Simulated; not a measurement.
Start of a relaxation of (Al,Si)(N,C) alloy cell AlC3NSi3 (wurtzite start), prepared with a machine-learned potential:

```yaml
crystal:
  lattice:
    - [6.22134, -0.00175, -0.00422]
    - [-3.11219, 5.38664, 0.00212]
    - [-0.00689, 0.00003, 10.16543]
  atoms:
    - { symbol: Si, position: [0.16548, 0.33554, 0.99498] }
    - { symbol: Al, position: [0.16717, 0.33682, 0.50244] }
    - { symbol: Si, position: [0.16421, 0.83042, 0.00224] }
    - { symbol: Al, position: [0.16962, 0.83388, 0.49964] }
    - { symbol: Si, position: [0.66783, 0.33659, 0.99615] }
    - { symbol: Si, position: [0.67012, 0.33558, 0.50045] }
    - { symbol: Si, position: [0.66753, 0.83233, 0.99635] }
    - { symbol: Si, position: [0.66891, 0.83681, 0.50067] }
    - { symbol: Si, position: [0.33392, 0.16016, 0.24995] }
    - { symbol: Al, position: [0.33137, 0.16273, 0.75732] }
    - { symbol: Si, position: [0.34101, 0.67234, 0.25126] }
    - { symbol: Si, position: [0.33073, 0.66763, 0.75028] }
    - { symbol: Si, position: [0.82172, 0.15648, 0.25138] }
    - { symbol: Si, position: [0.83021, 0.16750, 0.74769] }
    - { symbol: Si, position: [0.83334, 0.67350, 0.25364] }
    - { symbol: Al, position: [0.83401, 0.66364, 0.74888] }
    - { symbol: N, position: [0.17366, 0.34065, 0.19693] }
    - { symbol: C, position: [0.16222, 0.33763, 0.69259] }
    - { symbol: C, position: [0.16561, 0.82719, 0.19330] }
    - { symbol: C, position: [0.17457, 0.82869, 0.68722] }
    - { symbol: N, position: [0.66527, 0.33047, 0.19138] }
    - { symbol: C, position: [0.66422, 0.32276, 0.67933] }
    - { symbol: C, position: [0.66527, 0.83179, 0.18504] }
    - { symbol: C, position: [0.65892, 0.83683, 0.68269] }
    - { symbol: N, position: [0.35118, 0.18163, 0.42295] }
    - { symbol: C, position: [0.33266, 0.16749, 0.95722] }
    - { symbol: N, position: [0.34797, 0.66961, 0.42488] }
    - { symbol: C, position: [0.33294, 0.66720, 0.94159] }
    - { symbol: C, position: [0.82261, 0.16304, 0.42808] }
    - { symbol: C, position: [0.83263, 0.16755, 0.94125] }
    - { symbol: C, position: [0.81973, 0.66097, 0.43236] }
    - { symbol: C, position: [0.83336, 0.66454, 0.94787] }
```

Method: PBE (plane waves to 420 eV, PAW). Spin–orbit coupling is left out. Its k-point mesh 4×4×2, Fermi–Dirac width 0.01 eV.

Held fixed: nothing of the cell; free forces relaxed under 0.03 eV/Å.

Task: What does it relax into, and how much energy is released?

Result: The energy falls by 0.325 eV, and the end has space group P1.

```yaml
crystal:
  lattice:
    - [6.23067, -0.00802, -0.00975]
    - [-3.12228, 5.38471, 0.00301]
    - [-0.01593, -0.00351, 10.15537]
  atoms:
    - { symbol: Si, position: [0.16824, 0.33467, 0.98907] }
    - { symbol: Al, position: [0.16864, 0.33438, 0.50401] }
    - { symbol: Si, position: [0.16546, 0.83153, 0.99913] }
    - { symbol: Al, position: [0.16772, 0.83287, 0.50348] }
    - { symbol: Si, position: [0.66698, 0.33576, 0.99474] }
    - { symbol: Si, position: [0.67000, 0.33485, 0.50235] }
    - { symbol: Si, position: [0.66628, 0.83135, 0.99711] }
    - { symbol: Si, position: [0.66606, 0.83314, 0.50121] }
    - { symbol: Si, position: [0.33554, 0.16404, 0.25134] }
    - { symbol: Al, position: [0.33389, 0.16470, 0.74975] }
    - { symbol: Si, position: [0.33959, 0.67241, 0.25403] }
    - { symbol: Si, position: [0.32864, 0.66851, 0.74541] }
    - { symbol: Si, position: [0.82944, 0.16079, 0.25356] }
    - { symbol: Si, position: [0.83081, 0.16904, 0.74130] }
    - { symbol: Si, position: [0.83350, 0.67032, 0.25346] }
    - { symbol: Al, position: [0.83418, 0.66496, 0.74561] }
    - { symbol: N, position: [0.16815, 0.33614, 0.19406] }
    - { symbol: C, position: [0.16230, 0.33863, 0.69471] }
    - { symbol: C, position: [0.16733, 0.82991, 0.19286] }
    - { symbol: C, position: [0.17325, 0.82911, 0.69080] }
    - { symbol: N, position: [0.66896, 0.33263, 0.19048] }
    - { symbol: C, position: [0.66821, 0.32561, 0.68013] }
    - { symbol: C, position: [0.66617, 0.83312, 0.18671] }
    - { symbol: C, position: [0.65794, 0.83679, 0.68381] }
    - { symbol: N, position: [0.34765, 0.17681, 0.42512] }
    - { symbol: C, position: [0.33432, 0.16747, 0.95667] }
    - { symbol: N, position: [0.34590, 0.67038, 0.42847] }
    - { symbol: C, position: [0.33416, 0.66799, 0.94212] }
    - { symbol: C, position: [0.82058, 0.16117, 0.43136] }
    - { symbol: C, position: [0.83120, 0.16681, 0.94184] }
    - { symbol: C, position: [0.81651, 0.65854, 0.43294] }
    - { symbol: C, position: [0.83239, 0.66560, 0.95036] }
```
